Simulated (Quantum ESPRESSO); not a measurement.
**Sensitivity of a calculation on HfN2 (P6_3/mmc, 6 atoms in the cell) to its settings**

```xyz
6
Lattice="3.2758 0.0000 0.0000 -1.6379 2.8369 0.0000 0.0000 0.0000 7.6508" Properties=species:S:1:pos:R:3 pbc="T T T"
Hf     0.0000     1.8913     5.7381
Hf     1.6379     0.9456     1.9127
N      0.0000     0.0000     6.9310
N      0.0000     0.0000     0.7198
N      0.0000     0.0000     3.1056
N      0.0000     0.0000     4.5452
```

Base run A: PBEsol, GBRV 1.5 ultrasoft (PBESOL) pseudopotentials run with Quantum ESPRESSO, self-consistent single point.

Its settings: ecutwfc = 40 Ry; ecutrho = 320 Ry; occupations = fixed; potentials = {Hf: hf_pbesol_v1.uspp.F.UPF, N: n_pbesol_v1.2.uspp.F.UPF}; K_POINTS = automatic 8 8 3 0 0 0; nbnd = 26; conv_thr = 1e-09 Ry; mixing_beta = 0.7.

The starting cell comes from a database of computed structures (which also holds hypothetical and non-ambient phases and stackings), without a prior relaxation at this level. Its lattice was rescaled by a random factor within 2.5 % of one. Spin-orbit coupling is off in run A and on in runs B and C. In the base run, with a pressure of about -10 GPa the cell is away from its equilibrium volume at this level.

Run A gave: pressure (GPa) -9.86; largest force (eV/Å) 0.065; gap on the mesh (eV) 0.537.

Runs:
- B: ecutwfc: 40 Ry → 85 Ry; ecutrho: 320 Ry → default; nbnd: 26 → 52; pseudopotentials: {Hf: hf_pbesol_v1.uspp.F.UPF, N: n_pbesol_v1.2.uspp.F.UPF} → {Hf: Hf.upf, N: N.upf}; noncolin: default → true; lspinorb: default → true [PBEsol, spin-orbit coupling, PseudoDojo fully relativistic norm-conserving potentials made for PBEsol]
- C: ecutwfc: 40 Ry → 85 Ry; ecutrho: 320 Ry → default; nbnd: 26 → 52; pseudopotentials: {Hf: hf_pbesol_v1.uspp.F.UPF, N: n_pbesol_v1.2.uspp.F.UPF} → {Hf: Hf.upf, N: N.upf}; noncolin: default → true; lspinorb: default → true; and 1 further keys [LDA (PZ), spin-orbit coupling, PseudoDojo fully relativistic norm-conserving potentials made for PBE, not for LDA]

Task: What does run C change against A?

Result: The pressure goes from -9.86 to -12.11 GPa, the largest force goes from 0.065 to 0.073 eV/Å in size but reverses its direction on each N atom, and the gap on the mesh goes from 0.537 to 0.431 eV.

Task: What does run B change against A?

Result: The pressure goes from -9.86 to -9.64 GPa, the largest force goes from 0.065 to 0.042 eV/Å in size but reverses its direction on each N atom, and the gap on the mesh hardly changes (0.537 to 0.533 eV).

```
run  pressure (GPa)  largest force (eV/Å)  gap on the mesh (eV)
---  --------------  --------------------  --------------------
A             -9.86                 0.065                 0.537
B             -9.64                 0.042                 0.533
C            -12.11                 0.073                 0.431
```

Left out of this page: 1 run of the series stopped by limits of time or memory.
